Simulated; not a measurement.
Structures of equal composition on the (115) surface of silicon: 2 pairs of surface atoms bonded, one Cl, on a paired Si at depth 0.0 Å; 2 pairs of surface atoms bonded, one Cl, on a one-bond Si at depth 0.8 Å; 2 pairs of surface atoms bonded, one Cl, on a paired Si at depth 1.1 Å. The slabs share one bottom face, and each structure is named by its start. These are constructed structures in small cells; real faces may alloy, dewet or reconstruct in larger ones, and not all known structures of the face are among them. Each slab is a 2x1 cell with one Cl, so energies per 1x1 cell are half those per Cl, while moments are per 2x1 cell. Slabs of about 16 Å, Fermi-Dirac smearing of 0.025 eV. Bottom of the slabs: built like the top, H on every dangling bond, free. Relaxed from the named starts with such symmetry as they have, on meshes of like density; energies extrapolated to zero smearing; spin only where a row says so; no spin-orbit coupling, no U. Brackets mark spin-polarised runs, whose order is one that fits the cell. Where a second, spin-polarised start was run, the lower counts.

These are PBE (plane waves to 420 eV, PAW) values and carry that method's errors.

Problem. Order them by energy per 1x1 cell (lowest first) at the level PBE.

Solution. 2 pairs of surface atoms bonded, one Cl, on a paired Si at depth 1.1 Å (0.000 eV [spin, 1.0 μB a cell], gap 0.47 eV on the mesh), 2 pairs of surface atoms bonded, one Cl, on a paired Si at depth 0.0 Å (0.177 eV [spin, 1.0 μB a cell], gap 0.41 eV on the mesh), 2 pairs of surface atoms bonded, one Cl, on a one-bond Si at depth 0.8 Å (0.207 eV [spin, 1.0 μB a cell], gap 0.24 eV on the mesh)
